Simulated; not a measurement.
Base system: BAs in the rock salt structure (space group Fm-3m, No. 225; a = 4.614 Å; a hypothetical phase, not in the database extracts checked; relaxed with 0.1 eV smearing). Axes: x, y, z lie along the cube axes.

Calculations: DFT with PBE, PAW potentials and a 420 eV plane-wave cutoff, no spin-orbit coupling.

A first run, uniaxial strain ε_zz = +1.24 %, gives secant values C11 ≈ 190 GPa and C12 ≈ 90 GPa from its stress. A second run applies uniaxial stress, 5 GPa compression along z.

What does linear elasticity predict for Young's modulus in the second run, and what does the run give?

Linear elasticity: (C11 − C12)(C11 + 2 C12)/(C11 + C12) = 130 GPa. The run gives a secant value of 200 GPa, as the cube edge along z shrinks from 4.614 to 4.498 Å. The large difference is mainly nonlinear: the elastic constants were taken in tension, while this load compresses the crystal further from equilibrium, where it is stiffer.

Beyond what the load breaks, stability against distortions was not tested. The final runs are not spin-polarised.
